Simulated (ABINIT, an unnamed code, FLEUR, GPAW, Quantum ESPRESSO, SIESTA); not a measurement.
## Code comparison for KRhO3 (Pm-3m, 5 atoms in the cell)

Self-consistent single point.

```yaml
crystal:
  lattice:
    - [3.99158, 0.00000, 0.00000]
    - [0.00000, 3.99158, 0.00000]
    - [0.00000, 0.00000, 3.99158]
  atoms:
    - { symbol: K, position: [0.00000, 0.00000, 0.00000] }
    - { symbol: Rh, position: [0.50000, 0.50000, 0.50000], spin: 1.0 }
    - { symbol: O, position: [0.50000, 0.50000, 0.00000] }
    - { symbol: O, position: [0.00000, 0.50000, 0.50000] }
    - { symbol: O, position: [0.50000, 0.00000, 0.50000] }
```
(The spins are starting values, not results.)

All programs got the same cell, k-point mesh and kind of occupations, and the same starting moments (in the unnamed code's words: kpoints.mp_grid.grid = 9 9 9; magnetization.spin_polarized = true; scf.occupations.method = fermi_dirac; scf.occupations.width = 0.01 Ry); potentials, basis and cutoffs are each program's usual ones.

```csv
code,model,pressure (GPa),size of the net moment (μB/atom),k-points,cutoff
Quantum ESPRESSO,"LDA (PZ), GBRV 1.5 ultrasoft (LDA) pseudopotentials",-15.26,0.07,35,40 Ry
ABINIT,"LDA (PW92), norm-conserving pseudopotentials (PseudoDojo nc-sr-04 LDA standard)",-14.87,0.21,35,44 Ha
GPAW,"LDA (Perdew-Wang 92), GPAW PAW datasets LDA (gpaw-data 1.0.1)",–,0.05,35,900 eV
unnamed code,"LDA (PW92), PAW files made with PBE",-15.60,0.07,35,30.9 Ry
FLEUR,"LDA (Perdew-Zunger), all-electron FLAPW (FLEUR), scalar-relativistic valence",–,0.00,35,Kmax 4.8 1/bohr
SIESTA,"LDA PW92, numerical atomic orbitals DZP, PseudoDojo LDA standard norm-conserving potentials (rewritten from UPF to PSML)",-10.69,0.24,365,grid 400 Ry
```

A dash marks a value that a program does not give, or that is left out as unsure.

The net moments differ, which can mean other magnetic states; other values may part for that reason too.

The spread over the programs that give each value: pressure within 4.91 GPa; size of the net moment within 0.24 μB/atom.

The starting cell comes from a database of computed structures (which also holds hypothetical and non-ambient phases and stackings), without a prior relaxation at this level. On the unnamed code's run: The moments shrank to a small part of their start, a low-spin state that need not be the lowest. In the base run, with a pressure of about -15 GPa the cell is away from its equilibrium volume at this level.

**Question.** Why do the programs differ, and what cannot be compared?

**Answer.** The runs ended with net moments from 0.00 to 0.24 μB/atom, so they may be in different magnetic states, which can shift the pressure too. Differences can also come from the potentials, where these differ, and from what each basis and cutoff leave unconverged. The valence holds different numbers of electrons (Quantum ESPRESSO 42, ABINIT 44, GPAW 42, the unnamed code 44, FLEUR 42, SIESTA 44). The zero of total energies and Fermi levels follows the potentials and each program's conventions, so they are not compared here. SIESTA uses small atom-centred bases, whose incompleteness enters pressures, forces and empty levels differently from a plane-wave cutoff. FLEUR treats all electrons, but the usual bases taken here (sphere radii, linearisation, local orbitals, empty states) were not tested for convergence, so the values are no reference for the others. The unnamed code's pressure is given at a fixed set of plane waves, as the other plane-wave codes print theirs; with its correction for the finite basis it is -15.10 GPa (the shift of 0.51 GPa shows how far the cutoff is from converged). The smearing width is practically the same in all programs. The pressure of GPAW is left out: its cutoff lies under the one at which its stress was checked. The same LDA comes in different parametrisations, which differ slightly. Site moments depend on each program's spheres or projections; the total moment of the cell does not. The programs reduce the same mesh by symmetry to different extents, which changes the work and not the result. In the pressure, SIESTA (by 4.56) lies more than 1 GPa from the median of the plane-wave programs.

Keys are those of the unnamed code.
